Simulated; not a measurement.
Cubic perovskite CsCdCl₃

Level of theory: r²SCAN+rVV10 (plane waves, PAW).

Run with plane-wave cutoff 560 eV, 8×8×8 k mesh, Fermi–Dirac smearing 0.01 eV, scalar-relativistic PAW data made under PBE.

Cell: relaxed at this level, held in the ideal cubic perovskite structure. At ambient conditions CsCdCl₃ is a hexagonal perovskite instead.

```
Item                                                Result
-------------------------------------------  -------------
volume per atom                              28.41 Å³/atom
bulk modulus B0                                   38.5 GPa
band gap                                           2.51 eV
smallest direct gap on the k points sampled        3.08 eV
equilibrium lattice constant a                     5.218 Å
pressure derivative B′ of the bulk modulus             4.9
```

Spin–orbit coupling is not included.

Static lattice: no zero-point or thermal effects.

The result took very roughly 2.5 core-minutes.
